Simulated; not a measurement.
Hypothetical P4_2/mnm MgO: pressure series

Take MgO (space group P4_2/mnm, No. 136; a = 5.510 Å, c = 3.276 Å; a hypothetical phase, not in the database extracts checked) as the base.

Cell and atoms are relaxed at each pressure.

Levels (PAW): PBEsol (420 eV, spin-orbit coupling left out); HSE06 (420 eV, without spin-orbit coupling).

Band gaps by level, all at the geometries relaxed with PBEsol:

| case | PBEsol | HSE06 |
|---|---|---|
| base | 3.36 eV | 5.07 eV |
| pressure −2 GPa | 3.28 eV | 4.98 eV |
| pressure 0.3 GPa | 3.37 eV | [?] |
| pressure 0.7 GPa | 3.38 eV | [?] |
| pressure 1.5 GPa | 3.41 eV | 5.14 eV |
| pressure 3 GPa | 3.47 eV | [?] |
| pressure 5 GPa | 3.53 eV | [?] |
| pressure 7.5 GPa | 3.61 eV | 5.37 eV |

What belongs in the blanks?


- pressure 0.3 GPa, HSE06: 5.09 eV
- pressure 0.7 GPa, HSE06: 5.10 eV
- pressure 3 GPa, HSE06: 5.20 eV
- pressure 5 GPa, HSE06: 5.28 eV

Single points use the geometry relaxed with PBEsol. HSE06 was sampled on its mesh, a few special points and the semilocal edge points, so its gap is an upper bound. Load acts through the strain it causes; cell and atoms are relaxed under it. No phonon test of stability was made. Competing high-pressure phases were not computed.
